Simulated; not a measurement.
The number of N neighbours of B in a series of structures.

Cell A: Al17BN18 (Cm), 72 atoms in the cell; this is a structure built by hand that this text hasn't matched to a measured one, k-point mesh 4×4×4 on the run's own vectors.
```yaml
crystal:
  lattice:
    - [9.30840, -0.00066, 0.00659]
    - [-4.65534, 8.06065, -0.00659]
    - [0.00802, -0.00463, 9.94525]
  atoms:
    - { symbol: B, position: [0.11857, 0.22345, 0.00659] }
    - { symbol: Al, position: [0.22174, 0.11202, 0.24529] }
    - { symbol: N, position: [0.11233, 0.22116, 0.16897] }
    - { symbol: N, position: [0.22194, 0.11217, 0.43752] }
    - { symbol: Al, position: [0.11239, 0.22408, 0.49816] }
    - { symbol: Al, position: [0.21935, 0.11469, 0.75452] }
    - { symbol: N, position: [0.11248, 0.22495, 0.68810] }
    - { symbol: N, position: [0.20952, 0.12402, 0.94872] }
    - { symbol: Al, position: [0.11404, 0.55263, 0.99993] }
    - { symbol: Al, position: [0.22361, 0.44305, 0.23622] }
    - { symbol: N, position: [0.11073, 0.55593, 0.18990] }
    - { symbol: N, position: [0.22328, 0.44339, 0.43066] }
    - { symbol: Al, position: [0.11296, 0.55371, 0.49963] }
    - { symbol: Al, position: [0.22478, 0.44188, 0.75880] }
    - { symbol: N, position: [0.11316, 0.55351, 0.69353] }
    - { symbol: N, position: [0.23339, 0.43328, 0.95434] }
    - { symbol: Al, position: [0.10904, 0.89259, 0.00102] }
    - { symbol: Al, position: [0.22177, 0.77732, 0.25067] }
    - { symbol: N, position: [0.11057, 0.88836, 0.19152] }
    - { symbol: N, position: [0.22193, 0.77735, 0.44245] }
    - { symbol: Al, position: [0.11184, 0.89060, 0.50058] }
    - { symbol: Al, position: [0.22220, 0.77785, 0.75033] }
    - { symbol: N, position: [0.11226, 0.89175, 0.69281] }
    - { symbol: N, position: [0.22060, 0.77867, 0.94125] }
    - { symbol: Al, position: [0.43930, 0.22736, 0.00096] }
    - { symbol: Al, position: [0.55581, 0.11086, 0.25018] }
    - { symbol: N, position: [0.44491, 0.22175, 0.19043] }
    - { symbol: N, position: [0.55553, 0.11114, 0.44240] }
    - { symbol: Al, position: [0.44366, 0.22300, 0.50053] }
    - { symbol: Al, position: [0.55580, 0.11087, 0.75075] }
    - { symbol: N, position: [0.44336, 0.22330, 0.69488] }
    - { symbol: N, position: [0.55555, 0.11111, 0.94240] }
    - { symbol: B, position: [0.44322, 0.54809, 0.00659] }
    - { symbol: Al, position: [0.55465, 0.44493, 0.24529] }
    - { symbol: N, position: [0.44551, 0.55434, 0.16897] }
    - { symbol: N, position: [0.55449, 0.44473, 0.43752] }
    - { symbol: Al, position: [0.44258, 0.55428, 0.49816] }
    - { symbol: Al, position: [0.55198, 0.44732, 0.75452] }
    - { symbol: N, position: [0.44172, 0.55419, 0.68810] }
    - { symbol: N, position: [0.54265, 0.45715, 0.94872] }
    - { symbol: Al, position: [0.44203, 0.88312, 0.00088] }
    - { symbol: Al, position: [0.55440, 0.77475, 0.24337] }
    - { symbol: N, position: [0.44389, 0.88841, 0.19122] }
    - { symbol: N, position: [0.55490, 0.77557, 0.43650] }
    - { symbol: Al, position: [0.44511, 0.88764, 0.50008] }
    - { symbol: Al, position: [0.55176, 0.77182, 0.75463] }
    - { symbol: N, position: [0.44544, 0.88772, 0.69245] }
    - { symbol: N, position: [0.54115, 0.75143, 0.94825] }
    - { symbol: Al, position: [0.78354, 0.22464, 0.00088] }
    - { symbol: Al, position: [0.89191, 0.11227, 0.24337] }
    - { symbol: N, position: [0.77826, 0.22278, 0.19122] }
    - { symbol: N, position: [0.89109, 0.11177, 0.43650] }
    - { symbol: Al, position: [0.77903, 0.22155, 0.50008] }
    - { symbol: Al, position: [0.89485, 0.11491, 0.75463] }
    - { symbol: N, position: [0.77894, 0.22123, 0.69245] }
    - { symbol: N, position: [0.91524, 0.12551, 0.94825] }
    - { symbol: Al, position: [0.77408, 0.55763, 0.00102] }
    - { symbol: Al, position: [0.88934, 0.44490, 0.25067] }
    - { symbol: N, position: [0.77831, 0.55609, 0.19152] }
    - { symbol: N, position: [0.88932, 0.44473, 0.44245] }
    - { symbol: Al, position: [0.77606, 0.55483, 0.50058] }
    - { symbol: Al, position: [0.88881, 0.44446, 0.75033] }
    - { symbol: N, position: [0.77492, 0.55441, 0.69281] }
    - { symbol: N, position: [0.88800, 0.44607, 0.94125] }
    - { symbol: Al, position: [0.77872, 0.88795, 0.99983] }
    - { symbol: Al, position: [0.88877, 0.77790, 0.25147] }
    - { symbol: N, position: [0.77821, 0.88846, 0.18968] }
    - { symbol: N, position: [0.88863, 0.77804, 0.44300] }
    - { symbol: Al, position: [0.77686, 0.88981, 0.50007] }
    - { symbol: Al, position: [0.88840, 0.77827, 0.75005] }
    - { symbol: N, position: [0.77612, 0.89055, 0.69439] }
    - { symbol: N, position: [0.88871, 0.77796, 0.94019] }
```

Cell B: Al17BN18 (P1), 72 atoms in the cell; this is a structure built by hand that this text hasn't matched to a measured one, k-point mesh 4×4×4 on the run's own vectors.
```
CELL_PARAMETERS angstrom
      9.34043     0.03560     0.02549
     -4.63999     8.05585     0.00310
      0.02479     0.01338     9.93466
ATOMIC_POSITIONS crystal
  B  0.11300 0.22617 0.03347
  Al 0.22167 0.11224 0.27509
  N  0.11169 0.22096 0.19948
  N  0.22347 0.11191 0.46786
  Al 0.11252 0.22350 0.52687
  Al 0.21865 0.11388 0.78493
  N  0.10938 0.22075 0.71619
  N  0.20968 0.12367 0.97841
  Al 0.10771 0.54529 0.02922
  Al 0.22679 0.44386 0.26142
  N  0.11175 0.55601 0.22017
  N  0.22603 0.44378 0.45846
  Al 0.11368 0.55282 0.52897
  Al 0.21740 0.43558 0.79082
  N  0.11138 0.55226 0.72241
  N  0.19433 0.40767 0.97916
  Al 0.11195 0.89264 0.03088
  Al 0.22283 0.77678 0.28120
  N  0.11234 0.88853 0.22195
  N  0.22385 0.77732 0.47326
  Al 0.11302 0.89030 0.53135
  Al 0.22189 0.77522 0.78098
  N  0.11304 0.89067 0.72378
  N  0.22148 0.77422 0.97228
  Al 0.43726 0.22900 0.03213
  Al 0.55605 0.11138 0.28109
  N  0.44529 0.22340 0.22167
  N  0.55596 0.11098 0.47386
  Al 0.44358 0.22273 0.53203
  Al 0.55511 0.11024 0.78259
  N  0.44340 0.22397 0.72715
  N  0.55262 0.11002 0.97439
  B  0.48834 0.57654 0.04596
  Al 0.55834 0.44501 0.27847
  N  0.45527 0.56072 0.19916
  N  0.55602 0.44526 0.46998
  Al 0.44167 0.55326 0.53036
  Al 0.55241 0.44846 0.78518
  N  0.43748 0.55156 0.72143
  N  0.54907 0.46416 0.98167
  Al 0.44142 0.88170 0.03282
  Al 0.55861 0.77915 0.27811
  N  0.44513 0.88848 0.22291
  N  0.55638 0.77569 0.46987
  Al 0.44538 0.88743 0.53217
  Al 0.55238 0.76977 0.78495
  N  0.44573 0.88652 0.72539
  N  0.54823 0.75160 0.98182
  Al 0.78023 0.22166 0.03104
  Al 0.89334 0.11337 0.27414
  N  0.77776 0.22241 0.22207
  N  0.89150 0.11148 0.46721
  Al 0.77884 0.22079 0.53099
  Al 0.89285 0.11234 0.78507
  N  0.77730 0.21971 0.72337
  N  0.90501 0.11667 0.97824
  Al 0.77938 0.55879 0.03293
  Al 0.89121 0.44417 0.28162
  N  0.78058 0.55657 0.22351
  N  0.89038 0.44419 0.47330
  Al 0.77729 0.55480 0.53166
  Al 0.88796 0.44301 0.78042
  N  0.77437 0.55413 0.72376
  N  0.88322 0.44318 0.97140
  Al 0.78445 0.89027 0.03225
  Al 0.89150 0.77850 0.28285
  N  0.78030 0.88892 0.22218
  N  0.89075 0.77815 0.47427
  Al 0.77827 0.88959 0.53126
  Al 0.88971 0.77773 0.78082
  N  0.77526 0.88791 0.72509
  N  0.89207 0.77822 0.97158
```

Computed with an electronic-structure code (plane waves, PAW), the program's default PAW set. Each column's cells are at rest at that level. Cells are local rest points, mostly with their start's symmetry. Larger cells are relaxed from a start prepared with the learned potential CHGNet, on a coarser mesh till forces fall under 0.03 eV/Å, which some starts already meet. The meshes named are those of the closing points. Atoms count as bonded under 1.18 times the sum of their covalent radii (1.35 for H and a metal); two metal atoms count in their first shell alone, and not where both have two or more other neighbours (but for close pairs of Ga, In, Hg or Tl). Mixed cases give the mean and the count of atoms with each number.

Values:

```csv
cell,PBE
A,4
B,"3.50 (1 with 3, 1 with 4)"
```

With PBE the value of A exceeds that of B by 0.5.

The program is a code for electronic structure.
